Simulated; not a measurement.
Surface energy of the (110) surface of fcc Ni, ferromagnetic in its 1x1 cell, outermost plane spacing 1.24 Å in the ideal cut, worked from total energies, which count from the potentials' own zero.

The numbers are results of PBE (plane waves to 420 eV, PAW), not measurements.

Model: 9-atom slab, 10.0 Å thick at the start (thin: gaps and levels are the slab's own), 15x11x1 mesh, Fermi-Dirac 0.1 eV, dipole correction, all atoms relaxed; held to the start's symmetry, so lower structures may exist; spin-polarised, no spin-orbit, no U.

```csv
quantity,value
"slab, Ni9",-52554.9644 eV
"bulk cell, Ni, on the slab's in-plane mesh",-5839.7219 eV
area of one face,8.758 Å²
```

What surface energy follows, as the mean over the slab's two faces?

the slab holds N = 9 bulk cells, so E(slab) − N·E(bulk) = 2.533 eV. Divided by 2A = 17.52 Å² this is 144.6 meV/Å², and with 1 eV/Å² = 16.02 J/m², γ = 2.32 J/m².
